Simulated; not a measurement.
Band offsets of CdTe less MgTe at a (001) junction, both in the zinc blende type (MgTe held in this type, which need not be the stable form) on the lattice of InSb, plain interfaces, from a 7/11 superlattice relaxed at PBE. Every level ran on that geometry; hybrids on coarser meshes.

Levels used, each named beside its values: PBE (plane waves to 420 eV, PAW); HSE06 (plane waves to 420 eV, PAW). Geometries and values that name no level are of the first. Scalar-relativistic, without spin–orbit coupling; with elements this heavy it can move edges by tenths of an eV. Its k-point mesh 5×5×1, Fermi–Dirac width 0.01 eV. HSE06 ran on meshes of its own (4×4×3, 4×4×1); its edges and gaps are taken over the mesh and over extra points off it, mostly where PBE has its edges.

```tsv
level	valence offset (eV)	conduction offset (eV)	alignment
PBE	+0.47	-1.15	type I
HSE06 edges, PBE line-up	…	…	…
HSE06	…	…	–
```

Some entries are withheld; supply them.


- HSE06 edges, PBE line-up, valence offset (eV): +0.53
- HSE06 edges, PBE line-up, conduction offset (eV): -1.09
- HSE06 edges, PBE line-up, alignment: type I
- HSE06, valence offset (eV): +0.51
- HSE06, conduction offset (eV): -1.12

Against the last row, PBE's valence offset differs by -0.04 eV and its conduction offset by -0.03 eV (PBE less that row).
